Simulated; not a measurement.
The parent structure is GaN in the wurtzite structure (space group P6_3mc, No. 186; a = 3.183 Å, c = 5.185 Å).

Now apply this change: P replaces 50.0 % of the N, ordered in a cell of 8 atoms (starting symmetry Pmc2_1) and fully relaxed.

Levels (PAW): PBEsol (420 eV, spin-orbit coupling left out); r2SCAN (500 eV, no spin-orbit coupling); HSE06 (420 eV, no spin-orbit coupling).

At the geometry relaxed with PBEsol, these levels gave the following band gaps, in shuffled order: (a) 0.13 eV, (b) 1.03 eV, (c) 0.53 eV.

Task: Match each gap to its level.

Result: (a) PBEsol; (b) HSE06; (c) r2SCAN.

Single points use the geometry relaxed with PBEsol. HSE06 was sampled on its mesh, a few special points and the semilocal edge points, so its gap is an upper bound. These are small ordered cells, not random alloys; other orderings at the same x differ. Stability against distortions was not tested. This is not the structure that GaP has at room temperature and ambient pressure. The zero or small gap of Ga2PN can change with the level of theory.
